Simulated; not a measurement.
Here is the system:

End structure of the (100) surface of rock-salt TiC, Si on half the Ti sites of the top plane, c(2x2) (bottom of the slab: a bare face, its two planes held):

```xyz
24
Lattice="3.0639 3.0639 0.0000 -3.0639 3.0639 0.0000 0.0000 0.0000 27.0000" Properties=species:S:1:pos:R:3 pbc="T T T"
C      0.0000     0.0000     8.1572
C      0.0000     3.0639     8.1572
Ti     1.5320     1.5320     8.1572
Ti    -1.5320     1.5320     8.1572
C      1.5320     1.5320    10.3237
C     -1.5320     1.5320    10.3237
Ti     0.0000     0.0000    10.3237
Ti     0.0000     3.0639    10.3237
C      0.0000     0.0000    12.4834
C      0.0000     3.0639    12.4749
Ti     1.5320     1.5320    12.4830
Ti    -1.5320     1.5320    12.4830
C      1.5320     1.5320    14.6597
C     -1.5320     1.5320    14.6597
Ti     0.0000     0.0000    14.6389
Ti     0.0000     3.0639    14.6454
C      0.0000     0.0000    16.8642
C      0.0000     3.0639    16.8406
Ti     1.5320     1.5320    16.7907
Ti    -1.5320     1.5320    16.7907
C      1.5320     1.5320    18.9858
C     -1.5320     1.5320    18.9858
Si     0.0000     0.0000    18.7884
Ti     0.0000     3.0639    18.9154
```

Set-up: 24 atoms, 10.7 Å thick at the start with caps and adatoms (thin: gaps and levels are the slab's own); mesh 9x9x1; 0.1 eV smearing; dipole correction on; 8 atoms held, the rest relaxed; start symmetry kept, larger cells not searched; no spin, no spin-orbit, no U. It is one candidate, not shown to be the stable structure of the face.

### Question
Predict the work function of the top face from PBE.

### Answer
4.70 eV
